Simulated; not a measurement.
L1₂ (Cu3Au-type) Pt3Co, treated with HSE06 (PAW).

From the output:

```
WARN output.stress: scf.exx.energy_threshold = 1e-6 eV is looser than the 4e-8 eV advised for a stress under a hybrid functional (1e-8 eV for each atom of the …
Crystal: 4 atoms, lattice volume = 61.338 Å³
Basis set: ecut = 460 eV, 1357 PW (Γ), exchange–correlation on 60×60×60 points (8 copies of the dense FFT grid, shifted against one another)
Bands: 44, of which v1, the nominal top of the filled ones, is band 36 counted from 1 (35 counted from 0)
Symmetry: 48 space group operations
Space group: Pm-3m (ITA 221), of the structure as read, at distance tolerance 3.9e-5 Å
k-points: 35 of 512
Initial density: superposition of atomic densities (chi_scale 0.1, normalization cell)
spin=Collinear: Kerker preconditioning applied to the charge; magnetization (m = ρ↑ − ρ↓) channel mixes plain (no charge-response kernel on spin).
SCF 1 converged in 32 iterations: F = -42695.396448 eV  dr2 = 2.37e-10
Crystal: 4 atoms, lattice volume = 61.338 Å³
Initial density: handed on by an earlier stage of this run
spin=Collinear: Kerker preconditioning applied to the charge; magnetization (m = ρ↑ − ρ↓) channel mixes plain (no charge-response kernel on spin).
Crystal: 4 atoms, lattice volume = 61.338 Å³
spin=Collinear: Kerker preconditioning applied to the charge; magnetization (m = ρ↑ − ρ↓) channel mixes plain (no charge-response kernel on spin).
Crystal: 4 atoms, lattice volume = 61.338 Å³
spin=Collinear: Kerker preconditioning applied to the charge; magnetization (m = ρ↑ − ρ↓) channel mixes plain (no charge-response kernel on spin).
SCF 4 converged in 9 iterations: F = -42700.941444 eV  dr2 = 1.03e-10
Magnetization: 3.3317 μB (37.1659 up, 33.8341 down)
Free energy (F): -42700.941444 eV
Internal energy: -42700.920612 eV  (E = F + TS)
E sigma→0 (E₀):  -42700.931028 eV
Fermi energy:    19.795622 eV
--- Forces (eV/Å), atoms counted from 1 ---
  atom   1  Co    -0.00000000     0.00000000     0.00000000
  atom   2  Pt     0.00000000    -0.00000000    -0.00000000
  atom   3  Pt     0.00000000    -0.00000000     0.00000000
  atom   4  Pt     0.00000000    -0.00000000    -0.00000000
--- Stress (GPa, compression-positive) ---
       -9.642929      -0.000000       0.000000
        0.000000      -9.642929       0.000000
       -0.000000       0.000000      -9.642929
  P = ⅓ Tr σ = -9.6429 GPa (-96.429 kbar)
```

**Question.** Write an input file that could have produced this run (the log leaves some choices open).

**Answer.** One answer among several that fit: 
Input:
```yaml
crystal:
  lattice:
    - [3.9437589345, 0.0, 0.0]
    - [0.0, 3.9437589345, 0.0]
    - [0.0, 0.0, 3.9437589345]
  atoms:
    - { symbol: Co, position: [0.0, 0.0, 0.0], spin: 2.0 }
    - { symbol: Pt, position: [0.0, 0.5, 0.5], spin: 0.0 }
    - { symbol: Pt, position: [0.5, 0.0, 0.5], spin: 0.0 }
    - { symbol: Pt, position: [0.5, 0.5, 0.0], spin: 0.0 }
basis:
  ecutwfc: 460
  ecutrho_ratio: 4
  xc_grid: 2
kpoints:
  mp_grid: { grid: [8, 8, 8] }
hamiltonian:
  xc: hse06
  dispersion: none
  pseudopotentials: { kind: paw }
scf:
  occupations: { method: fermi_dirac, width: 0.05 }
  convergence: { dr2_threshold: 0.0000000004 }
output:
  forces: true
  stress: true
  eigenvalues: true
magnetization:
  spin_polarized: true
```

The cell is one volume of an energy–volume scan, off the minimum.

The PAW data were made under PBE.
